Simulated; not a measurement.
Input and output of a self-consistent single point for GaAg3 (Pm-3m, 4 atoms in the cell) (unnamed code).

Level of theory: LDA (PW92) with spin-orbit coupling, PAW files made with PBE (plane waves; the unnamed code).

```
CELL_PARAMETERS angstrom
      4.02783     0.00000     0.00000
      0.00000     4.02783     0.00000
      0.00000     0.00000     4.02783
ATOMIC_POSITIONS crystal
  Ga 0.00000 0.00000 0.00000
  Ag 0.50000 0.00000 0.50000
  Ag 0.00000 0.50000 0.50000
  Ag 0.50000 0.50000 0.00000
```

Reference input (self-consistent single point, DFT, LDA (PW92), plane waves, PAW files made with PBE): kpoints.mp_grid.grid = 11 11 11; hamiltonian.xc = lda; hamiltonian.pseudopotentials = {kind: paw} (the program's default PAW files); scf.occupations.method = fermi_dirac; scf.occupations.width = 0.05 eV. This run's input differs from it in these lines:

Unnamed-code input:
```diff
@@ -15,3 +15,6 @@
   xc: lda
-  pseudopotentials: { paw: { folder: ./paw }, kind: paw }
+  pseudopotentials: { paw: { folder: ./paw }, kind: paw_fr }
+magnetization:
+  noncollinear: true
+  spin_orbit: true
 scf:
```

The program printed (abridged):

```
SCF iter   1: F=—  HF=-26090.469389 eV  |F-HF|=—  |Δ(HF+E_count)|=         —  Δρ=9.88e-2  dr2=7.30e0  dr2_m=0.00e0 (ungated)  ethr=3.10e-3  |M|=0.00e0 ∫|m|=0.00e0 μB  |m|>n=0.0e0 m-floor=0.0e0 τ_xc=0.0e0  β_m=0.30  ⟨swp⟩=6.2  Hψ=10300  notcnv=0  defer=86
all-band conjugate gradients solve this SCF's bands
preconditioner: auto → Kerker (q_TF=auto, 2.760 Å⁻¹)
spin=Noncollinear: Kerker preconditioning applied to the charge; magnetization (m_x, m_y, m_z) channels mix plain (no charge-response kernel on spin).
   [... lines left out ...]
SCF iter   8: F=—  HF=-26088.558156 eV  |F-HF|=—  |Δ(HF+E_count)|=   6.95e-6  Δρ=4.20e-5  dr2=1.47e-6  dr2_m=0.00e0 (ungated)  ethr=5.89e-8  |M|=0.00e0 ∫|m|=0.00e0 μB  |m|>n=0.0e0 m-floor=0.0e0 τ_xc=0.0e0  β_m=0.96  ⟨swp⟩=2.0  Hψ=3105  notcnv=0  defer=368
SCF iter   9: F=-26088.558156 eV  HF=-26088.558156 eV  |F-HF|=6.65e-9  |Δ(HF+E_count)|=   4.85e-7  Δρ=8.44e-6  dr2=5.21e-8  dr2_m=0.00e0 (ungated)  ethr=1.43e-10  |M|=0.00e0 ∫|m|=0.00e0 μB  |m|>n=0.0e0 m-floor=0.0e0 τ_xc=0.0e0  ⟨swp⟩=7.9  Hψ=10878  notcnv=0
SCF 1 converged in 9 iterations: F = -26088.558156 eV  dr2 = 5.21e-8
Magnetization: |M| = 0.0000 μB,  M = (+0.0000, +0.0000, +0.0000) μB
Absolute magnetization: 0.0000 μB (∫|m|)
  site 0: m = (+0.0000, +0.0000, +0.0000) μB, |m| = 0.0000 μB  (R = 1.17 Å)
  site 1: m = (+0.0000, +0.0000, +0.0000) μB, |m| = 0.0000 μB  (R = 1.17 Å)
  site 2: m = (+0.0000, +0.0000, +0.0000) μB, |m| = 0.0000 μB  (R = 1.17 Å)
  site 3: m = (+0.0000, +0.0000, +0.0000) μB, |m| = 0.0000 μB  (R = 1.17 Å)
Free energy (F): -26088.558156 eV
Internal energy: -26088.547342 eV  (E = F + TS)
E sigma→0 (E₀):  -26088.552749 eV
Entropy (-TS):   -0.010814 eV (-2.703 meV/atom)
Fermi energy:    16.365911 eV
--- Forces (eV/Å), atoms counted from 1 ---
  atom   1  Ga     0.00000000     0.00000000     0.00000000
   [... zero for the other atoms too ...]
--- Stress (GPa, compression-positive) ---
       -4.082074       0.000000       0.000000
        0.000000      -4.082074       0.000000
        0.000000       0.000000      -4.082074
  P = ⅓ Tr σ = -4.0821 GPa (-40.821 kbar)
  The stress holds the Pulay correction. Without it, at fixed plane waves, as pw.x and ABINIT print it: P = -4.2044 GPa
```

The run converged in 9 iterations. Against the reference run the pressure goes from -3.94 to -4.08 GPa.

The starting cell comes from a database of computed structures (which also holds hypothetical and non-ambient phases and stackings), without a prior relaxation at this level. Its lattice was rescaled by a random factor within 2.5 % of one. With a pressure of about -4 GPa the cell is away from its equilibrium volume at this level. The unnamed code's pressure includes its estimate of the finite-basis (Pulay) stress.

Cost on one core of a shared machine: roughly 50 s.
